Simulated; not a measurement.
**Effective masses and thermopower of GaP under load (space group Imm2)**

```
GaP
1.0
    0.01437     2.73307     2.70687
    2.73307     0.01437     2.70687
    2.74745     2.74745     0.00000
Ga P
1 1
Direct
  0.00074   0.00074   0.99926
  0.24926   0.24926   0.25074
```

All values below come from r2SCAN with spin-orbit coupling, rigid bands (plane waves, PAW). Condition of this run: uniaxial stress along [110] of -1.4 GPa (compression positive) (the target of the relaxation). Geometry: cell and atoms relaxed with PBEsol, then loaded as said.

```
Item                                                                                                                                                              Result
---------------------------------------------------------------------------------------------------------------------------------------  -------------------------------
band gap                                                                                                                                                         1.71 eV
electron conductivity mass (300 K, dilute)                                                                                               0.25 (x), 0.25 (y), 1.30 (z) mₑ
hole conductivity mass (300 K, dilute)                                                                                                   0.46 (x), 0.46 (y), 0.44 (z) mₑ
effective density of states N_c (300 K)                                                                                                                      1.4e19 cm⁻³
effective density of states N_v (300 K)                                                                                                                      1.2e19 cm⁻³
density-of-states mass, electrons                                                                                                                                0.69 mₑ
density-of-states mass, holes                                                                                                                                    0.61 mₑ
Seebeck coefficient, n-type 1e19 cm⁻³, 300 K                                                                                                                   -277 μV/K
Seebeck coefficient, p-type 1e19 cm⁻³, 300 K                                                                                                                    300 μV/K
best p-type power factor at 300 K for τ = 10 fs (best axis; densities from 1e16 to 1e21 cm⁻³ tried, whether or not they can be reached)     13.8 μW/(cm·K²) at 3e20 cm⁻³
```

Rigid bands; masses and Seebeck coefficients take one relaxation time τ for all states and one kind of carrier; polarons and phonon drag are left out. x, y and z are the cubic axes, not the in-plane principal axes, which are [110] and [1-10]: electrons are lighter and holes heavier along [110] than along [1-10], though the x and y masses are equal. Geometry: cell and atoms relaxed with PBEsol.
